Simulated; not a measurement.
Consider the formation energy of LiF (distorted rock salt, I4/mmm) from the elements. Reaction: Li (bcc) + 1/2 F2 (gas) → LiF (distorted rock salt). The sign is products less reactants. The value is per atom of the solid.

LiF (distorted rock salt, I4/mmm), 4 atoms in the cell, strained: lattice held at the given values, k-point mesh 11×11×7 on the run's own vectors.
```
CELL_PARAMETERS angstrom
      2.77200     0.00000     0.00000
      0.00000     2.77200     0.00000
      0.00000     0.00000     4.09856
ATOMIC_POSITIONS crystal
  Li 0.00000 0.00000 0.00000
  F  0.50000 0.50000 0.00000
  F  0.00000 0.00000 0.50000
  Li 0.50000 0.50000 0.50000
```

Li (bcc, Im-3m), 1 atom in the cell, k-point mesh 24×24×24 on the run's own vectors. Conventional cell: a = 3.437 Å, b = 3.437 Å, c = 3.437 Å, α = 90.00°, β = 90.00°, γ = 90.00°.

An isolated F2 molecule (singlet) in a box of 11 × 11 × 13 Å.

Computed with an electronic-structure code (plane waves, PAW), its PAW set soft_1, cutoff 420 eV. The structures are at rest with PBE, within the held lattices; other levels are single points on them. HSE06 runs on coarser k-point meshes, mended by the PBE difference between the two meshes. Some cells are metallic or hold partly filled levels, where a hybrid on a coarse mesh is less sure. Neutral cells; Fermi-Dirac smearing of at most 0.10 eV in the solids, energies taken to zero width. The lattices are those relaxed with PBE or held as stated, so at other levels the solids can be strained. A dispersion term (D3(BJ), or D4 for r2SCAN) was computed beside these levels and is taken off wherever the name lacks it. Static lattices, no vibrational contributions.

Q: Give the value at the level HSE06.

A: -3.07 eV/atom, for Li (bcc) + 1/2 F2 (gas) → LiF (distorted rock salt).

The program is a code for electronic structure.
